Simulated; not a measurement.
Base system: CrIr₃ in the Cu3Au type structure (space group Pm-3m, No. 221; ferromagnetic; a cell from a computed database, its experimental status unchecked; relaxed with 0.1 eV smearing).

```xyz
4
Lattice="3.7773 0.0000 0.0000 0.0000 3.7773 0.0000 0.0000 0.0000 3.7773" Properties=species:S:1:pos:R:3 pbc="T T T"
Cr     0.0000     0.0000     0.0000
Ir     0.0000     1.8886     1.8886
Ir     1.8886     0.0000     1.8886
Ir     1.8886     1.8886     0.0000
```

Cartesian axes are those of the cell as printed.

The values are results of PBEsol/PAW, without spin-orbit coupling, not measurements.

Strains are applied to the cell and any free atomic positions relax; under stress the whole cell relaxes.

One change was made to it. Results:

The energy goes up by 5.8 meV/atom; the volume per atom shrinks by 0.098 Å³ to 13.38 Å³.

Task: Name the change that was made.
A) uniaxial stress, 8 GPa compression along x
B) uniaxial stress, 2 GPa tension along x
C) tensor shear ε_yz = +0.68 %

Result: A, uniaxial stress, 8 GPa compression along x. For comparison, the energy relative to the base in the other runs: tensor shear ε_yz = +0.68 % gives +2.3 meV/atom; uniaxial stress, 2 GPa tension along x gives +0.4 meV/atom.

The magnetic state is the one reached from the starting moments; the real material's order can differ, and small cells can't hold many antiferromagnetic ones. Beyond what the load breaks, stability against distortions was not tested.
